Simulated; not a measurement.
Consider the energy change from cell B to cell A (net 3 N added, other atoms rearranged, in a slab cell with four atoms a plane). Reaction: cell B + 3/2 N2 (gas) → cell A. A negative value means that the right-hand side lies lower.

Cell A: a slab of GaN (wurtzite, P6₃mc) cut along (0001), 39 atoms, hexagonal cell of 6.44 Å (35.9 Å²), symmetry Cm within 0.02 Å, 13.5 Å thick under 14 Å of vacuum, in-plane vectors held at the crystal's; planes from bottom to top: H3 | N4 | Ga4 | N4 | Ga4 | Ga4N4 | N | N3 | Ga4 | N × 4, its two faces unlike (dipole correction applied); added, foreign or displaced atoms, above the top plane and below the bottom plane: three times H bound to 1 N at 1.03 Å; N2 with no bond to the solid, its nearest contact N···Ga 3.51 Å; N bound to 3 Ga at 2.10 Å; N bound to 1 Ga at 1.94 Å; spin state with PBE: parallel moments, net moment 3.0 μB a cell, k-point mesh 4×4×1.
```xyz
39
Lattice="6.4367 0.0000 0.0000 3.2184 5.5744 0.0000 0.0000 0.0000 27.4830" Properties=species:S:1:pos:R:3 pbc="T T T"
N     -0.0882    -0.0424     9.0068
Ga     1.5303     0.8863     9.6247
N      1.5254     2.7523     9.0063
Ga     3.2003     3.6384     9.6122
N      3.1348    -0.0400     8.9772
Ga     4.7352     0.9666     9.5801
N      4.7367     2.7514     8.9462
Ga     6.2817     3.6451     9.5800
N      1.5345     0.8839    11.5604
Ga    -0.0955    -0.0136    12.2186
N      3.1257     3.6814    11.5986
Ga     1.4967     2.7442    12.2186
N      4.7280     0.8756    11.5564
Ga     3.1410    -0.0436    12.2728
N      6.3568     3.6968    11.5563
Ga     4.7671     2.7338    12.1993
N     -0.0841     0.0092    14.1739
Ga     1.5167     0.8941    14.9326
N      1.4826     2.7229    14.1739
Ga     3.1360     3.6754    14.6039
N      3.1324    -0.0387    14.2681
Ga     4.7499     0.8963    14.9290
N      4.7849     2.7234    14.1649
Ga     6.3497     3.6673    14.9289
N      1.5075     0.8993    16.9632
Ga    -0.0854    -0.1979    17.4845
N      3.1342     3.6763    16.4559
Ga     1.6613     2.8275    17.4845
N      4.7588     0.8994    16.9607
Ga     3.1336    -0.0396    17.6471
N      6.3515     3.6579    16.9607
Ga     4.6056     2.8269    17.4853
H     -0.0692    -0.0495     7.9809
H      1.5411     2.7393     7.9805
H      3.1158    -0.0289     7.9519
N     -0.1076     1.8254    20.3727
N      3.1327     3.6773    18.7108
N      3.1348    -0.0408    19.5907
N      6.3272     1.8311    21.4742
```

Cell B: a slab of GaN (wurtzite, P6₃mc) cut along (0001), 36 atoms, hexagonal cell of 6.44 Å (35.9 Å²), symmetry P3m1 within 0.02 Å, 10.8 Å thick under 17 Å of vacuum, in-plane vectors held at the crystal's; planes from bottom to top: H3 | N4 | Ga4 | N4 | Ga4 | N4 | Ga4 | Ga4N4 | N, its two faces unlike (dipole correction applied); added, foreign or displaced atoms, above the top plane and below the bottom plane: three times H bound to 1 N at 1.03 Å; N bound to 3 Ga at 2.00 Å; spin state with PBE: run without spin, k-point mesh 4×4×1.
```
CELL_PARAMETERS angstrom
      6.43675     0.00000     0.00000
      3.21837     5.57439     0.00000
      0.00000     0.00000    27.48299
ATOMIC_POSITIONS crystal
  N  0.00428 0.00428 0.33004
  Ga 0.17135 0.17135 0.35268
  N  0.00427 0.50552 0.33004
  Ga 0.18460 0.66472 0.35192
  N  0.50552 0.00427 0.33004
  Ga 0.66472 0.18460 0.35192
  N  0.50469 0.50469 0.32876
  Ga 0.66474 0.66474 0.35193
  N  0.17133 0.17133 0.42304
  Ga 0.00563 0.00563 0.44824
  N  0.16803 0.67297 0.42396
  Ga 0.00563 0.50271 0.44824
  N  0.67297 0.16803 0.42396
  Ga 0.50271 0.00563 0.44824
  N  0.67298 0.67298 0.42396
  Ga 0.50466 0.50466 0.44607
  N  0.00819 0.00819 0.51999
  Ga 0.17127 0.17127 0.55094
  N  0.00817 0.49749 0.51999
  Ga 0.16942 0.67220 0.54071
  N  0.49749 0.00817 0.51999
  Ga 0.67220 0.16942 0.54071
  N  0.50461 0.50461 0.51718
  Ga 0.67219 0.67219 0.54071
  N  0.17122 0.17122 0.62903
  Ga 0.98568 0.98568 0.64487
  N  0.17552 0.66906 0.61143
  Ga 0.98567 0.54228 0.64487
  N  0.66906 0.17552 0.61143
  Ga 0.54228 0.98567 0.64487
  N  0.66905 0.66905 0.61143
  Ga 0.50454 0.50454 0.62159
  H  0.00529 0.00529 0.29271
  H  0.00535 0.50347 0.29271
  H  0.50347 0.00535 0.29271
  N  0.83788 0.83788 0.68634
```

Reference: an isolated N2 molecule (singlet) in a box of 11 × 11 × 13 Å.

Computed with an electronic-structure code (plane waves, PAW), the program's default PAW set, cutoff 420 eV, 500 eV for r2SCAN. The structures are at rest with PBE, within the held lattices; other levels are single points on them. HSE06 runs on coarser k-point meshes, mended by the PBE difference between the two meshes. Neutral cells; Fermi-Dirac smearing of at most 0.05 eV in the solids, energies taken to zero width. The lattices are those relaxed with PBE, so at other levels the solids can be strained, which adds to the spread. Larger cells are relaxed from a start prepared with the learned potential CHGNet, on a coarser mesh till forces fall under 0.03 eV/Å, which some starts already meet. A dispersion term (D3(BJ), or D4 for r2SCAN) was computed beside these levels and is taken off wherever the name lacks it. Nuclei at rest; no vibrational terms. No structure search was made; lower ones may exist. No search over spin orders was made beyond those shown. Values are for these cell sizes. Cell B has symmetry P3m1 within 0.02 Å and got no random move, so less symmetric positions, which may lie lower, weren't tried.

### Question
What value does HSE06 give?

### Answer
3.76 eV, for cell B + 3/2 N2 (gas) → cell A.

### Question
List the value at the remaining levels and say how far they part.

### Answer
```json
[
 {"Functional": "PBE", "value (eV)": "4.00", "less HSE06": "0.24"},
 {"Functional": "r2SCAN", "value (eV)": "3.51", "less HSE06": "-0.25"}
]
```

The levels shown span 0.49 eV, from r2SCAN (3.51) to PBE (4.00).

The program is a first-principles code.
